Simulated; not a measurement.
Pt on the (111) surface of silicon (2x1 π-bonded chains, buckling started the other way; a constructed slab, bottom: 2 H on 2 bottom sites), one in a cell of 52 Å², energies for each. Energies are against an atom of fcc Pt, without zero-point or thermal terms; each row is named by its start (#2, #3: further inequivalent places of a kind).

These are PBE (plane waves to 420 eV, PAW) values and carry that method's errors.

Model: 37-atom slab, 12.2 Å thick at the start with caps and adatoms under the adsorbate (thin: gaps and levels are the slab's own), 3x3x1 mesh, Fermi-Dirac 0.01 eV, dipole correction, 20 atoms held, the rest relaxed; each run with such symmetry as its start has; spin-polarised, no spin-orbit, no U, no dispersion correction.

A negative adsorption energy means that the adsorbate is more stable on the surface than in its reference. Starts that drift may end in the same place. Heights count from the host atoms within 0.3 Å of the top one. Moments of ungapped slabs depend on the mesh.

```csv
starting site,E_ads (eV),height (Å),nearest host atom (Å),bonded to,change of the vacuum step (eV),lateral drift (Å),moment (μB)
top Si,-0.03,1.42,Si 2.36,3 Si,-0.29,0.9,0.0
top Si #2,0.04,1.46,Si 2.36,3 Si,-0.27,1.1,0.4
over Si at depth 1.3 Å (the adsorbate broke or entered a bond of the host),0.82,0.82,Si 2.22,2 Si,-0.28,0.5,0.0
over Si at depth 1.3 Å #2 (the adsorbate broke or entered a bond of the host),0.75,0.52,Si 2.22,2 Si,-0.13,0.2,0.0
hollow Si-Si-Si-Si over Si at depth 7.5 Å (the adsorbate rearranged the host),-0.23,-0.48,Si 2.42,6 Si,0.24,1.5,0.0
hollow Si over Si at depth 4.2 Å,-0.03,1.41,Si 2.36,3 Si,-0.28,0.2,0.0
bridge Si-Si (span 5.9 Å) (the adsorbate broke or entered a bond of the host),0.65,0.04,Si 2.24,3 Si,0.02,0.9,0.0
```
